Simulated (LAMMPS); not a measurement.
Atomistic model of a symmetric tilt boundary about [1-10] in V (bcc), boundary plane (112) of one grain on (-1-12) of the other.

Method: classical force field (static), pair style eam/fs, file VFe_mm.eam.fs; code LAMMPS.

```
Item                                                         Value
------------------------------------  ----------------------------
boundary energy (lowest found)                          0.316 J/m²
excess volume                                               0.01 Å
Σ                                                                3
rotation about the axis                                    70.53 °
disorientation (full cubic symmetry)                       60.00 °
largest excess energy of an atom                           0.11 eV
lattice constant at 0 K                                    3.030 Å
cost                                  very roughly 13 core-seconds
```

Potential: file VFe_mm.eam.fs of the LAMMPS distribution.
